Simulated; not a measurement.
Base system: IrO2 (space group Pa-3, No. 205; a cell from a computed database, its experimental status unchecked).

```
CELL_PARAMETERS angstrom
      4.86280     0.00000     0.00000
      0.00000     4.86280     0.00000
      0.00000     0.00000     4.86280
ATOMIC_POSITIONS crystal
  Ir 0.50000 0.50000 0.00000
  Ir 0.00000 0.50000 0.50000
  Ir 0.00000 0.00000 0.00000
  Ir 0.50000 0.00000 0.50000
  O  0.15073 0.84927 0.34927
  O  0.84927 0.15073 0.65073
  O  0.34927 0.15073 0.84927
  O  0.65073 0.84927 0.15073
  O  0.65073 0.65073 0.65073
  O  0.34927 0.34927 0.34927
  O  0.84927 0.34927 0.15073
  O  0.15073 0.65073 0.84927
```

All numbers come from an electronic-structure code, PBEsol, PAW, cutoff 420 eV, spin-orbit coupling left out.

For the base:

The pressure is 0.0 GPa. The band gap is zero.

One thing is altered: every lattice vector is shortened by 1.50 %, atoms relaxed at fixed cell.

Q: What happens to the largest internal atomic displacement, energy relative to the base, pressure and band gap?

A: The largest internal atomic displacement amounts to 0.017 Å; the energy grows by 21 meV/atom; the pressure goes from zero to 16.4 GPa; the band gap is still zero.

The cells carry an imposed strain or load. Stability against distortions was not tested. No Hubbard U is applied, and correlation can decide whether such a compound is a metal. The final runs are not spin-polarised.
